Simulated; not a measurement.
## SiH2 on the (111) surface of germanium (H on every top atom; a constructed slab, bottom: 1 H on 1 bottom sites), one in a cell of 57 Å², started at the site 'hollow H-H-H over Ge at depth 2.3 Å'

Method: r2SCAN, at the PBE geometry (plane waves to 500 eV, PAW).

Model: 43-atom slab, 13.8 Å thick at the start with caps and adatoms under the adsorbate (thin: gaps and levels are the slab's own), 3x3x1 mesh, Fermi-Dirac 0.01 eV, dipole correction, single point; on the structure that PBE left under its start's symmetry; no spin, no spin-orbit, no U, no dispersion correction. At the end it is bonded to Ge. In PBE it is, or lies within 0.03 eV of, the lowest of the starts that converged; the order may differ at this level.

```json
{
  "energy of the end state, in which the adsorbate took H from the surface, giving H3Si, against SiH4(g) − H2(g) at the same level": "-0.18 eV",
  "gap_of_the_slab_on_its_k_mesh": "0.50 eV",
  "highest_filled_level_below_the_top_vacuum_level": "4.50 eV",
  "change_of_the_step_from_the_bottom_to_the_top_vacuum_level_against_the_clean_slab": "-0.042 eV",
  "height of the binding atom (Si) over the mean of the H atoms left on the top Ge atoms": "1.705 bohr",
  "note": "in the relaxation the adsorbate left its starting site by 2.4 Å",
  "cost": "about 6 core-minutes (a rough figure)"
}
```

A negative adsorption energy means that the adsorbate is more stable on the surface than in its reference.
